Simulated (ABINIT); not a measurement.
# How far to go with shifted k-point meshes: CdTe (R3m, 2 atoms in the cell)

```xyz
2
Lattice="0.0000 3.2497 3.2497 3.2497 0.0000 3.2497 3.2497 3.2497 0.0000" Properties=species:S:1:pos:R:3 pbc="T T T"
Cd     0.0289     0.0289     0.0289
Te     1.6249     1.6249     1.6249
```

Level of theory: PBE, PAW (JTH v2.0 PBE PAW) (plane waves; ABINIT).

Base settings: pseudos = [Cd.GGA_PBE-JTH.xml, Te.GGA_PBE-JTH.xml]; ecut = 544 eV; pawecutdg = 1088 eV; pawxcdev = 0; ixc = 11; occopt = 3; tsmear = 0.05 eV; ngkpt = 3 3 3; nshiftk = 1; shiftk = 0 0 0.

In this ladder: shiftk = 0.5 0.5 0.5.

Only quantities that move along the ladder and can be compared are tabulated.

The count of work is k-points × plane waves × bands × iterations; it is no time. Core times come from one kind of shared machine, to one figure; runs under 30 s give none.

The starting cell has typed, rounded lattice constants, without a prior relaxation at this level. Its lattice was rescaled by up to half a per cent. One atom was moved a little off its site on purpose. In the base run, with a pressure of about 3 GPa the cell is away from its equilibrium volume at this level.

```tsv
ngkpt	free energy less the last step's (meV/atom)	pressure (GPa)	largest difference of a force vector from the last step's (eV/Å)	count of work / last	core time / last (rough)
2 2 2	43.56	2.37	0.518	0.022	0.09
3 3 3	-0.36	2.26	0.111	0.017	–
4 4 4	-0.48	2.25	0.030	0.037	–
5 5 5	-0.21	2.25	0.009	0.060	–
6 6 6	-0.07	2.25	0.002	0.100	0.1
7 7 7	-0.02	2.25	0.001	0.15	0.2
8 8 8	-0.01	2.25	0.000	0.20	0.2
9 9 9	0.00	2.25	0.000	0.32	0.4
10 10 10	0.00	2.25	0.000	0.39	0.4
11 11 11	0.00	2.25	0.000	0.52	0.6
13 13 13	0.00	2.25	0.000	0.82	0.8
14 14 14	0.00	2.25	0.000	1.0	1
```

Coarsest ngkpt that holds the pressure within 0.1 GPa of the last step, with all finer ones: 3 3 3, at 0.017 of the last step's count of work; the step before is off by 0.13 GPa.

Coarsest ngkpt that holds the free energy within 1 meV/atom of the last step, with all finer ones: 3 3 3, at 0.017 of the last step's count of work; the step before is off by 44 meV/atom.

Coarsest ngkpt that holds the forces within 0.01 eV/Å of the last step, with all finer ones: 5 5 5, at 0.060 of the last step's count of work; the step before is off by 0.030 eV/Å.
